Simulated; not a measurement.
Input:

```
Sr3SbN
1.0
    5.37575     0.00000     0.00000
    0.00000     7.60245     0.00000
    0.00000     3.80123     3.56072
Sr Sb N
3 1 1
Direct
  0.50000   0.50000   0.50000
  0.50000   0.00000   0.50000
  0.00000   0.50000   0.00000
  0.00000   0.00000   0.00000
  0.50000   0.50000   0.00000
```

No spin polarisation.

Calculations: PBEsol, without spin-orbit coupling. Settings: 7×7×7 k-points, 0.05 eV Fermi–Dirac smearing.

Q: What mean in-plane stress (compression positive) does the calculation give?

A: -4.6 GPa.

Q: What valence-band top at Γ (three highest levels, from the VBM) does the calculation give?

A: 0.00, -0.13, -0.19 eV.

Spin-orbit coupling, missing from the scalar runs, can matter with Sb. The levels and masses belong to the bands next to the band gap. The cells carry an imposed strain or load. Whether these cells are dynamically stable was not tested. The cell was made from Sr$_{3}$SbN in the anti-perovskite structure (space group Pm-3m, No. 221; a cell from a computed database, its experimental status unchecked) by this change: biaxial strain +4.76 %, plane normal [110], relaxed out of plane.
